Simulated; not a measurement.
**Effect of O → Te on PbTiO3**

Take PbTiO₃ (space group P4mm, No. 99; a = 3.860 Å, c = 4.260 Å) as the base.

The change: Te takes the place of O on all its sites; the structure is relaxed again.

All numbers come from PBEsol (plane waves to 420 eV, PAW, no SOC). Settings: 9×9×9 k-points, 0.05 eV Fermi–Dirac smearing, for the changed cell.

| quantity | base | changed | shift |
|---|---|---|---|
| c/a ratio | 1.104 | 1.034 | -0.070 |
| space group | P4mm (No. 99) | P4mm (No. 99) | – |
| shortest interatomic distance | 1.762 Å | 2.486 Å | +0.724 Å |
| band gap | 1.70 eV | zero | – |

Final structure:

```xyz
5
Lattice="5.3587 0.0000 0.0000 0.0000 5.3587 0.0000 0.0000 0.0000 5.5396" Properties=species:S:1:pos:R:3 pbc="T T T"
Ti     2.6793     2.6793     2.5839
Pb     0.0000     0.0000     0.2108
Te     2.6793     2.6793     5.0696
Te     2.6793     0.0000     1.9011
Te     0.0000     2.6793     1.9011
```

Cost of the whole job for the changed cell (relaxation, final SCF and bands): roughly 10 core-minutes.

Spin-orbit coupling, missing from the scalar runs, can matter with Pb and Te. No phonon test of stability was made. As relaxed here, TiPbTe3 is a hypothetical phase, not in the database extracts checked. The final runs are not spin-polarised. TiPbTe3 has a high density of states at the Fermi level and may be magnetic at this level.

The program is a code for electronic structure.
